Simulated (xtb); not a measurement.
xtb 6.7.1, GFN1-xTB: Hf(NMe)(Cl)(Cp) (C[N]=[Hf+][Cl].c1cc[cH-]c1), 17 atoms. The geometry is a generated start, not checked to be a minimum at this level.

```
Quantity                  Result
-----------------  -------------
run flags                 --grad
method                  GFN1-xTB
--acc                1 (default)
--etemp (K)        300 (default)
basis functions               64
valence electrons             48
```

```xyz
17

Hf     0.5226    -0.0127     0.2436
N      1.2403    -1.2065    -0.9665
C      2.5061    -1.8037    -1.2497
H      3.3284    -1.3253    -0.6851
H      2.4975    -2.8763    -1.0029
H      2.7337    -1.7231    -2.3232
Cl     2.1617     0.5697     1.6499
C     -1.4421     0.6717     1.6244
C     -1.8316    -0.3013     0.6677
C     -1.6808     0.2759    -0.6202
C     -1.1575     1.5858    -0.4538
C     -1.0376     1.8277     0.9368
H     -1.5842     0.5933     2.6933
H     -2.3572    -1.2231     0.8784
H     -2.0023    -0.1660    -1.5521
H     -1.0989     2.3355    -1.2317
H     -0.7981     2.7784     1.3913
```

Charge 0 and multiplicity 1 are set for this test and not shown to be the ground state.

One run each on 1 thread. Values of broydamp tried: 0.02, 0.05, 0.1, 0.2, 0.4 (default), 0.6, 0.8, 1.

How does the count of SCC iterations change with broydamp, and where is it least?

Fewest SCC iterations, within one of each other: 0.2 with 15, 0.4 (default) with 14. The count rises to 32 at 0.02. All converge to one solution.

```csv
broydamp,SCC iterations,end
0.02,32,same solution
0.05,21,same solution
0.1,16,same solution
0.2,15,same solution
0.4 (default),14,same solution
0.6,19,same solution
0.8,20,same solution
1,21,same solution
```
